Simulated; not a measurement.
(CaO)19/(CdO)1 rock salt (110) superlattice on CdO

A (110) superlattice of 19 layers of CaO and 1 of CdO (both in the rock salt type), in-plane lattice that of CdO; the cell holds Ca19O20Cd1.

Level of theory: PBE (plane waves to 420 eV, PAW). Scalar-relativistic, without spin–orbit coupling; PBE gaps are too small against experiment. Its k-point mesh 9×7×1, Fermi–Dirac width 0.01 eV.

period: 34.36 Å
in-plane lattice vector: 3.371 Å
strain of bulk CaO held on this lattice, in plane and along the normal: -1.32 %, then +0.74 %
PBE gap of the superlattice over the mesh and listed points off it: 2.82 eV

```
CELL_PARAMETERS angstrom
      3.37113     0.00000     0.00000
      0.00000     4.76818     0.00000
      0.00000     0.00000    34.35746
ATOMIC_POSITIONS crystal
  Ca 0.00000 0.00000 0.99942
  O  0.00000 0.50000 0.00085
  Ca 0.50000 0.50000 0.04990
  O  0.50000 0.00000 0.04985
  Ca 0.00000 0.00000 0.09983
  O  0.00000 0.50000 0.09989
  Ca 0.50000 0.50000 0.14999
  O  0.50000 0.00000 0.14997
  Ca 0.00000 0.00000 0.20005
  O  0.00000 0.50000 0.20006
  Ca 0.50000 0.50000 0.25014
  O  0.50000 0.00000 0.25014
  Ca 0.00000 0.00000 0.30022
  O  0.00000 0.50000 0.30022
  Ca 0.50000 0.50000 0.35031
  O  0.50000 0.00000 0.35030
  Ca 0.00000 0.00000 0.40039
  O  0.00000 0.50000 0.40039
  Ca 0.50000 0.50000 0.45047
  O  0.50000 0.00000 0.45047
  Ca 0.00000 0.00000 0.50055
  O  0.00000 0.50000 0.50055
  Ca 0.50000 0.50000 0.55064
  O  0.50000 0.00000 0.55064
  Ca 0.00000 0.00000 0.60072
  O  0.00000 0.50000 0.60072
  Ca 0.50000 0.50000 0.65080
  O  0.50000 0.00000 0.65080
  Ca 0.00000 0.00000 0.70089
  O  0.00000 0.50000 0.70088
  Ca 0.50000 0.50000 0.75095
  O  0.50000 0.00000 0.75097
  Ca 0.00000 0.00000 0.80111
  O  0.00000 0.50000 0.80105
  Ca 0.50000 0.50000 0.85104
  O  0.50000 0.00000 0.85109
  Ca 0.00000 0.00000 0.90152
  O  0.00000 0.50000 0.90009
  Cd 0.50000 0.50000 0.95047
  O  0.50000 0.00000 0.95047
```
